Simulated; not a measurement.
Worked example: self-consistent single point of NbCl2O (P1, 8 atoms in the cell) in the unnamed code

Method: PBEsol, default PAW files made with PBE (plane waves; the unnamed code).

Input:

Unnamed-code input:
```yaml
crystal:
  lattice:
    - [6.729946, -1.948603, 0.000000]
    - [6.729946, 1.948603, 0.000000]
    - [-1.739385, 0.000000, 6.478988]
  atoms:
    - { symbol: Nb, position: [0.964427, 0.037727, 0.289007] }
    - { symbol: Nb, position: [0.963270, 0.036570, 0.718710] }
    - { symbol: Cl, position: [0.134260, 0.123720, 0.066630] }
    - { symbol: Cl, position: [0.876280, 0.865740, 0.933370] }
    - { symbol: Cl, position: [0.150070, 0.149470, 0.578480] }
    - { symbol: Cl, position: [0.850530, 0.849930, 0.421520] }
    - { symbol: O, position: [0.495560, 0.505400, 0.273070] }
    - { symbol: O, position: [0.494600, 0.504440, 0.726930] }
basis:
  ecutwfc: 420.0 eV
kpoints:
  mp_grid: { grid: [5, 5, 2] }
hamiltonian:
  xc: pbesol
  pseudopotentials: { kind: paw }
scf:
  occupations: { method: fixed }
output:
  forces: true
  eigenvalues: true
  stress: true
```

Output, abridged:

```
WARN dft: RAYON_NUM_THREADS=1 ignored (pool sized by the plan → 1); use --threads N
Pseudopotentials: kind: paw
Pseudopotential: Nb, paw, valence charge 13
Pseudopotential: Cl, paw, valence charge 7
Pseudopotential: O, paw, valence charge 6
Crystal: 8 atoms, lattice volume = 169.931 Å³
Basis set: ecut = 420 eV, 3317 PW (Γ), exchange–correlation on 96×96×90 points (8 copies of the dense FFT grid, shifted against one another)
Bands: 41, of which v1, the nominal top of the filled ones, is band 33 counted from 1 (32 counted from 0)
Symmetry: 1 space group operations
Space group: P1 (ITA 1), of the structure as read, at distance tolerance 5.5e-5 Å
k-points: 26 of 50 (time reversal used)
PAW frozen core: Nb, regenerated for the run's functional, and the local potential with it
PAW frozen core: Cl, regenerated for the run's functional, and the local potential with it
PAW frozen core: O, regenerated for the run's functional, and the local potential with it
Initial density: superposition of atomic densities (neutral atoms: chi_scale 0, normalization atom), corrected by the library's trained network
Initial wavefunctions: pseudopotential atomic-orbital guess
Eigensolver: davidson
Functional: x = pbesol(κ = 0.804, μ = 0.12345679012345678), c = pbesol(β = 0.046)
SCF iter   1: F=—  HF=-14365.451248 eV  |F-HF|=—  |Δ(HF+E_count)|=         —  Δρ=9.67e-3  dr2=1.47e-1  ethr=1.77e-3  ⟨swp⟩=5.0  Hψ=3823  notcnv=0  defer=139
all-band conjugate gradients solve this SCF's bands
preconditioner: auto → Resta (q_TF=auto, 2.330 Å⁻¹)
SCF iter   2: F=—  HF=-14365.429602 eV  |F-HF|=—  |Δ(HF+E_count)|=   2.16e-2  Δρ=4.79e-3  dr2=3.51e-2  ethr=2.23e-4  ⟨swp⟩=2.0  Hψ=1980  notcnv=0  defer=152
SCF iter   3: F=—  HF=-14365.424428 eV  |F-HF|=—  |Δ(HF+E_count)|=   5.17e-3  Δρ=2.01e-3  dr2=5.17e-3  ethr=5.32e-5  ⟨swp⟩=2.0  Hψ=1731  notcnv=0  defer=156
SCF iter   4: F=—  HF=-14365.424435 eV  |F-HF|=—  |Δ(HF+E_count)|=   6.22e-6  Δρ=5.23e-4  dr2=4.96e-4  ethr=7.83e-6  ⟨swp⟩=2.4  Hψ=1673  notcnv=0  defer=156
SCF iter   5: F=—  HF=-14365.424579 eV  |F-HF|=—  |Δ(HF+E_count)|=   1.45e-4  Δρ=1.61e-4  dr2=6.17e-5  ethr=7.52e-7  ⟨swp⟩=2.3  Hψ=1605  notcnv=0  defer=42
SCF iter   6: F=—  HF=-14365.424417 eV  |F-HF|=—  |Δ(HF+E_count)|=   1.62e-4  Δρ=1.59e-4  dr2=5.58e-5  ethr=9.34e-8  ⟨swp⟩=2.0  Hψ=1679  notcnv=0  defer=37
SCF iter   7: F=—  HF=-14365.424413 eV  |F-HF|=—  |Δ(HF+E_count)|=   4.44e-6  Δρ=4.31e-5  dr2=4.31e-6  ethr=8.45e-8  ⟨swp⟩=2.0  Hψ=1499  notcnv=0  defer=37
SCF iter   8: F=—  HF=-14365.424417 eV  |F-HF|=—  |Δ(HF+E_count)|=   4.12e-6  Δρ=1.23e-5  dr2=3.87e-7  ethr=6.53e-9  ⟨swp⟩=2.0  Hψ=1545  notcnv=0  defer=37
SCF iter   9: F=-14365.424417 eV  HF=-14365.424417 eV  |F-HF|=4.41e-9  |Δ(HF+E_count)|=   3.35e-7  Δρ=5.91e-6  dr2=9.17e-8  ethr=1.52e-10  ⟨swp⟩=12.6  Hψ=4950  notcnv=0
SCF 1 converged in 9 iterations: F = -14365.424417 eV  dr2 = 9.17e-8
SCF converged after 9 iterations
Free energy (F): -14365.424417 eV
Harris-Foulkes:  -14365.424417 eV  (|F-HF|=4.41e-9)
Internal energy: -14365.424417 eV  (E = F + TS)
E sigma→0 (E₀):  -14365.424417 eV
Fermi energy:    5.209861 eV
--- Per-component energies (eV) ---
  E_band       = -575.218916
  E_kinetic    = 1774.734680
  E_local      = -5535.675802  (includes V_loc(G=0)·N_el)
  E_nonlocal   = 450.023042
  E_hartree    = 2051.264237
  E_xc         = -914.526822
  E_vxc        = -1091.996184  (∫ρ·V_xc dr)
  E_paw        = -8904.905392  (= ΣΔE_a)
  E_vpaw       = -274.837425  (= ΣTr[D̂ρ^β])
  E_aug_tail   = 0.005254  (compensation charges beyond the density's cutoff)
  E_ewald      = -3287.105336
  E_core_change = 0.761722  (= ΣΔE_core)
  E_smearing   = -0.000000  (= −TS)
  E_closure    = 0.000000  (closes the sum)
  Σ components = -14365.424417   (vs F -14365.424417, Δ=0.00e0)
--- Forces (eV/Å), atoms counted from 1 ---
  atom   1  Nb     0.01976788     0.19745892    -0.94564033
  atom   2  Nb    -0.18789085     0.18514929     0.52149911
  atom   3  Cl    -0.26900151     0.00115617     0.01596725
  atom   4  Cl     0.30703460     0.00658659     0.14632512
  atom   5  Cl    -0.15127397     0.00569292     0.11228582
  atom   6  Cl     0.25354634     0.01059661     0.14159294
  atom   7  O     -0.00670816    -0.21574461     0.06654659
  atom   8  O      0.03449756    -0.19094477    -0.05846826
  max |Σ_I F_I| component: 1.08e-4 eV/Å
--- Stress (GPa, compression-positive) ---
       -1.518479      -0.013711       0.042666
       -0.013711      -2.861199      -0.009342
        0.042665      -0.009342      -1.198494
  P = ⅓ Tr σ = -1.8594 GPa (-18.594 kbar)
  The stress holds the Pulay correction. Without it, at fixed plane waves, as pw.x and ABINIT print it: P = -2.0109 GPa
--- Band table (eV; the first three rows and the last of 26) ---
  k-point 0: bands = ["-50.0757", "-50.0189", "-26.5618", "-26.5109", "-26.2677", "-26.1354", "-26.0386", "-25.7875", "-13.0191", "-12.8492", "-10.3628", "-10.0560", "-9.4316", "-9.3359", "-0.1805", "-0.0911", "0.6536", "0.7788", "1.1295", "1.6284", [...]
  k-point 1: bands = ["-50.0746", "-50.0201", "-26.5599", "-26.5128", "-26.2327", "-26.1286", "-26.0455", "-25.8258", "-12.9875", "-12.8802", "-10.2434", "-10.0524", "-9.5776", "-9.3378", "0.2488", "0.3295", "0.6948", "1.0929", "1.1542", "1.2844", [...]
  k-point 2: bands = ["-50.0746", "-50.0178", "-26.6291", "-26.5765", "-26.2648", "-26.1327", "-26.0360", "-25.7851", "-12.5774", "-12.4166", "-10.3152", "-10.0405", "-9.4024", "-9.3150", "-0.1378", "0.0086", "0.4115", "0.6034", "0.7466", "0.9470", [...]
  k-point 25: bands = ["-50.0716", "-50.0172", "-26.7323", "-26.6819", "-26.2254", "-26.1216", "-26.0387", "-25.8191", "-11.7252", "-11.6413", "-10.1113", "-10.0331", "-9.4761", "-9.2896", "-1.0353", "-0.9302", "0.0515", "0.1030", "0.3440", [...]
```

The run converged in 9 iterations.

The starting cell comes from a database of computed structures (which also holds hypothetical and non-ambient phases and stackings), without a prior relaxation at this level. Its lattice was rescaled by up to half a per cent. One atom was moved a little off its site on purpose. The unnamed code's pressure includes its estimate of the finite-basis (Pulay) stress.
